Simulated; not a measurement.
Reference: CsBr (Fm-3m), PBEsol, rigid bands (plane waves, PAW, scalar-relativistic); axes and stresses refer to this cell.

```xyz
2
Lattice="0.0000 3.5976 3.5976 3.5976 0.0000 3.5976 3.5976 3.5976 0.0000" Properties=species:S:1:pos:R:3 pbc="T T T"
Cs     0.0000     0.0000     0.0000
Br     3.5976     3.5976     3.5976
```

The band gap is 4.33 eV, the hole conductivity mass is 2.4 mₑ and the Seebeck coefficient, n-type 1e19 cm⁻³ is -179 μV/K.

Problem. Change: spin-orbit coupling switched on. What happens to band gap, hole conductivity mass, Seebeck coefficient, n-type 1e19 cm⁻³?

Solution. band gap drops to 4.16 eV; hole conductivity mass shrinks to 2.1 mₑ; Seebeck coefficient, n-type 1e19 cm⁻³ moves little, to -178 μV/K.

Masses are for dilute carriers at 300 K, harmonic means over directions unless an axis is named. Seebeck coefficients are for the stated density at 300 K, with one relaxation time for all states and whether or not that doping can be reached. Spin-orbit coupling is left out unless a row names it; without it the hole conductivity mass here comes out somewhat heavier. 

CsBr (Fm-3m) is not the form stable at room temperature and pressure; it is a metastable, high-pressure, high- or low-temperature or hypothetical form.
